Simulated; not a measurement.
Start from Sr in the fcc (Cu type) structure (space group Fm-3m, No. 225; a = 6.0999 Å). Axes: x, y, z lie along the cube axes.

Level of theory: DFT with r2SCAN, PAW potentials and a 500 eV plane-wave cutoff, scalar-relativistic without spin-orbit coupling.

The change: the cell is scaled by 1.0114 in all directions; the atoms relax in the strained cell.

Problem. Predict the stress tensor and what it implies for the stiffness.

Solution. Stress of the strained cell less that of the base (GPa, compression positive):
```
   -0.4     0.0     0.0
    0.0    -0.4     0.0
    0.0     0.0    -0.4
```

Then B = −ΔP/(ΔV/V₀) with ΔV/V₀ = 0.0346 gives secant stiffness values (nonlinear terms included at this strain): B ≈ 11 GPa.

No phonon test of stability was made.
